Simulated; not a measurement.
```yaml
crystal:
  lattice:
    - [3.13028, 3.18780, -0.00105]
    - [-3.38951, 3.44345, -0.00007]
    - [-0.00301, -0.00171, 10.88000]
  atoms:
    - { symbol: Ti, position: [0.50002, 0.99617, 0.20309] }
    - { symbol: Si, position: [0.50043, 0.99626, 0.70866] }
    - { symbol: Ti, position: [0.00032, 0.49619, 0.28322] }
    - { symbol: Ti, position: [0.00110, 0.49616, 0.79335] }
    - { symbol: Ti, position: [0.99958, 0.99613, 0.95607] }
    - { symbol: Ti, position: [0.00040, 0.99600, 0.46620] }
    - { symbol: Si, position: [0.50022, 0.49597, 0.04076] }
    - { symbol: Ti, position: [0.50074, 0.49603, 0.54633] }
    - { symbol: O, position: [0.27616, 0.65854, 0.17280] }
    - { symbol: O, position: [0.28353, 0.69000, 0.69046] }
    - { symbol: O, position: [0.72433, 0.33363, 0.17282] }
    - { symbol: O, position: [0.71732, 0.30242, 0.69045] }
    - { symbol: O, position: [0.22910, 0.66147, 0.43447] }
    - { symbol: O, position: [0.24236, 0.65459, 0.93816] }
    - { symbol: O, position: [0.77160, 0.33067, 0.43442] }
    - { symbol: O, position: [0.75808, 0.33736, 0.93822] }
    - { symbol: O, position: [0.28335, 0.18980, 0.05897] }
    - { symbol: O, position: [0.27636, 0.15857, 0.57660] }
    - { symbol: O, position: [0.71714, 0.80222, 0.05896] }
    - { symbol: O, position: [0.72452, 0.83365, 0.57662] }
    - { symbol: O, position: [0.22906, 0.16149, 0.31499] }
    - { symbol: O, position: [0.24257, 0.15487, 0.81120] }
    - { symbol: O, position: [0.77156, 0.83069, 0.31496] }
    - { symbol: O, position: [0.75829, 0.83764, 0.81126] }
```

Method: PBE (plane waves to 420 eV, PAW). Scalar-relativistic, without spin–orbit coupling; the runs are not spin-polarised; PBE gaps are too small against experiment. Its k-point mesh 5×5×2, Fermi–Dirac width 0.01 eV.

**Question.** Work out from the relaxed cell above its composition, volume and bond lengths, and estimate its PBE gap.

**Answer.** A 24-atom cell of (Si,Ti)O2 started in the tetragonal zirconia type structure, site fractions Si 0.250, Ti 0.750, short-range order -0.11 among the nearest cation sites of that starting structure, before relaxation moved them (0 is random, a negative value favours unlike neighbours), space group P-1 at the end. The relaxation left the zirconia type, whose cations have eight oxygen neighbours: here Ti and Si have six on average.
The volume per atom is 9.78 Å³, the O–Ti bonds (within 1.22 times the sum of covalent radii) comes out as 1.979 Å on average, from 1.885 to 2.102 (36) and the O–Si bonds (within 1.22 times the sum of covalent radii) comes out as 1.825 Å on average, from 1.769 to 1.913 (12). The PBE gap over the mesh and listed points off it comes out as 2.00 eV.
